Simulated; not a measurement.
Arrangements of (Al,In)As (zinc blende start, 16 atoms, Al 0.500, In 0.500; first-shell order 0 means as many unlike neighbours as in a random alloy, negative means more; against end members of that type):

A. R3m cell, first-shell order 0.00 (not random: CuPt-type order, with all second cation neighbours unlike)
B. Ima2 cell, first-shell order -0.17
C. P-4m2 cell, first-shell order -0.33

Method: PBE (plane waves to 420 eV, PAW). Scalar-relativistic, without spin–orbit coupling; PBE gaps are too small against experiment.

Task: Order them by mixing enthalpy per cation site, lowest first.

Result: C (31 meV/site), B (43 meV/site), A (56 meV/site)
